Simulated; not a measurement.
Consider the energy of the reaction as written. Reaction: 4 cell B + 1/2 O2 (gas) → cell A. The sign is products less reactants.

Cell A: a stack of composition Ti32Al12C16O built on Ti (hcp, P6₃/mmc) (0001), with 32 atoms on that crystal's sites, 61 atoms, hexagonal cell of 5.88 Å (29.9 Å²), symmetry P3m1 within 0.02 Å, 24.6 Å thick under 15 Å of vacuum, in-plane vectors held at the crystal's, which may strain the added film; planes from bottom to top: Ti4 | C4 | Ti4 | Al4 | Ti4 | C4 | Ti4 | Al4 | Ti4 | C4 | Ti4 | Al4 | Ti4 | C4 | Ti4 | O; spin state with PBE: run without spin, k-point mesh 7×7×1.
```yaml
crystal:
  lattice:
    - [5.87971, 0.00000, 0.00000]
    - [-2.93985, 5.09198, 0.00000]
    - [0.00000, 0.00000, 39.80202]
  atoms:
    - { symbol: Ti, position: [0.33366, 0.16700, 0.36740] }
    - { symbol: Ti, position: [0.33368, 0.16701, 0.25068] }
    - { symbol: Ti, position: [0.16701, 0.33368, 0.19100] }
    - { symbol: Al, position: [0.16701, 0.33367, 0.30902] }
    - { symbol: C, position: [0.00034, 0.00034, 0.22060] }
    - { symbol: Ti, position: [0.16702, 0.33369, 0.42701] }
    - { symbol: Ti, position: [0.33742, 0.16888, 0.72003] }
    - { symbol: Ti, position: [0.33345, 0.16690, 0.60338] }
    - { symbol: Ti, position: [0.16706, 0.33376, 0.54382] }
    - { symbol: Al, position: [0.16783, 0.33532, 0.66198] }
    - { symbol: Al, position: [0.33374, 0.16704, 0.48542] }
    - { symbol: C, position: [0.00034, 0.00034, 0.39722] }
    - { symbol: C, position: [0.00035, 0.00035, 0.57357] }
    - { symbol: Ti, position: [0.15987, 0.31940, 0.78146] }
    - { symbol: C, position: [0.00034, 0.00034, 0.74693] }
    - { symbol: Ti, position: [0.33367, 0.66701, 0.36740] }
    - { symbol: Ti, position: [0.33367, 0.66701, 0.25067] }
    - { symbol: Ti, position: [0.16701, 0.83368, 0.19100] }
    - { symbol: Al, position: [0.16701, 0.83368, 0.30902] }
    - { symbol: C, position: [0.00034, 0.50034, 0.22060] }
    - { symbol: Ti, position: [0.16702, 0.83366, 0.42701] }
    - { symbol: Ti, position: [0.33367, 0.66700, 0.72168] }
    - { symbol: Ti, position: [0.33368, 0.66702, 0.60343] }
    - { symbol: Ti, position: [0.16706, 0.83364, 0.54382] }
    - { symbol: Al, position: [0.16783, 0.83285, 0.66198] }
    - { symbol: Al, position: [0.33368, 0.66701, 0.48542] }
    - { symbol: C, position: [0.00034, 0.50034, 0.39721] }
    - { symbol: C, position: [0.00028, 0.50032, 0.57362] }
    - { symbol: Ti, position: [0.15987, 0.84080, 0.78147] }
    - { symbol: C, position: [0.99920, 0.49977, 0.75090] }
    - { symbol: Ti, position: [0.83368, 0.16700, 0.36740] }
    - { symbol: Ti, position: [0.83367, 0.16701, 0.25068] }
    - { symbol: Ti, position: [0.66701, 0.33368, 0.19100] }
    - { symbol: Al, position: [0.66701, 0.33368, 0.30902] }
    - { symbol: C, position: [0.50034, 0.00034, 0.22060] }
    - { symbol: Ti, position: [0.66701, 0.33367, 0.42701] }
    - { symbol: Ti, position: [0.83179, 0.16888, 0.72003] }
    - { symbol: Ti, position: [0.83380, 0.16690, 0.60338] }
    - { symbol: Ti, position: [0.66702, 0.33368, 0.54380] }
    - { symbol: Al, position: [0.66701, 0.33367, 0.66140] }
    - { symbol: Al, position: [0.83364, 0.16704, 0.48542] }
    - { symbol: C, position: [0.50034, 0.00034, 0.39721] }
    - { symbol: C, position: [0.50038, 0.00042, 0.57362] }
    - { symbol: Ti, position: [0.66700, 0.33366, 0.77873] }
    - { symbol: C, position: [0.50090, 0.00146, 0.75090] }
    - { symbol: Ti, position: [0.83368, 0.66702, 0.36740] }
    - { symbol: Ti, position: [0.83367, 0.66701, 0.25068] }
    - { symbol: Ti, position: [0.66701, 0.83368, 0.19100] }
    - { symbol: Al, position: [0.66701, 0.83368, 0.30902] }
    - { symbol: C, position: [0.50034, 0.50034, 0.22060] }
    - { symbol: Ti, position: [0.66699, 0.83366, 0.42701] }
    - { symbol: Ti, position: [0.83179, 0.66325, 0.72003] }
    - { symbol: Ti, position: [0.83380, 0.66725, 0.60338] }
    - { symbol: Ti, position: [0.66694, 0.83364, 0.54382] }
    - { symbol: Al, position: [0.66537, 0.83285, 0.66198] }
    - { symbol: Al, position: [0.83364, 0.66694, 0.48542] }
    - { symbol: C, position: [0.50034, 0.50034, 0.39721] }
    - { symbol: C, position: [0.50038, 0.50032, 0.57362] }
    - { symbol: Ti, position: [0.68127, 0.84080, 0.78147] }
    - { symbol: C, position: [0.50090, 0.49977, 0.75090] }
    - { symbol: O, position: [0.00033, 0.00031, 0.81013] }
```

Cell B: a stack of composition Ti8Al3C4 built on Ti (hcp, P6₃/mmc) (0001), with 8 atoms on that crystal's sites, 15 atoms, hexagonal cell of 2.94 Å (7.5 Å²), symmetry P-6m2 within 0.02 Å, 23.4 Å thick under 15 Å of vacuum, in-plane vectors held at the crystal's, which may strain the added film; planes from bottom to top: Ti | C | Ti | Al | Ti | C | Ti | Al | Ti | C | Ti | Al | Ti | C | Ti; spin state with PBE: run without spin, k-point mesh 17×17×1.
```xyz
15
Lattice="2.9399 0.0000 0.0000 -1.4699 2.5460 0.0000 0.0000 0.0000 38.6605" Properties=species:S:1:pos:R:3 pbc="T T T"
Ti     1.4699     0.8487    14.6336
Ti     1.4699     0.8487     9.9887
Ti     0.0000     1.6973     7.6138
Al     0.0000     1.6973    12.3105
C      0.0000     0.0000     8.7916
Ti     0.0000     1.6973    17.0060
Ti     1.4699     0.8487    28.6717
Ti     1.4699     0.8487    24.0269
Ti     0.0000     1.6973    21.6545
Al     0.0000     1.6973    26.3500
Al     1.4699     0.8487    19.3302
C      0.0000     0.0000    15.8203
C      0.0000     0.0000    22.8402
Ti     0.0000     1.6973    31.0467
C      0.0000     0.0000    29.8689
```

Reference: an isolated O2 molecule (triplet) in a box of 11 × 11 × 13 Å.

Plane-wave PAW calculations with the program, its default PAW set, cutoff 420 eV, 500 eV for r2SCAN. The structures are at rest with PBE, within the held lattices; other levels are single points on them. Neutral cells; Fermi-Dirac smearing of at most 0.10 eV in the solids, energies taken to zero width. The lattices are those relaxed with PBE or held as stated, so at other levels the solids can be strained, which adds to the spread. Larger cells are relaxed from a start prepared with the learned potential CHGNet, on a coarser mesh till forces fall under 0.03 eV/Å, which some starts already meet. A dispersion term (D3(BJ), or D4 for r2SCAN) was computed beside these levels and is taken off wherever the name lacks it. The PAW files were made for PBE and serve at the other functionals too. Space groups of crystals are read within 0.01 Å. Nuclei at rest; no vibrational terms. The structures are the rest points that the relaxations reached, not proven lowest. No correction for cell size. The cells' k-point meshes differ in density, so the last digit is unsettled. Cell A has symmetry P3m1 within 0.02 Å and got no random move, so less symmetric positions, which may lie lower, weren't tried. Cell B has symmetry P-6m2 within 0.02 Å and got no random move, so less symmetric positions, which may lie lower, weren't tried.

**Question.** What is the computed value (r2SCAN)?

**Answer.** -5.82 eV, for 4 cell B + 1/2 O2 (gas) → cell A.

**Question.** List the value at the remaining levels and say how far they part.

**Answer.** 
```csv
Functional,value (eV),less r2SCAN
PBE,-5.45,0.37
```

The levels shown span 0.37 eV, from r2SCAN (-5.82) to PBE (-5.45).
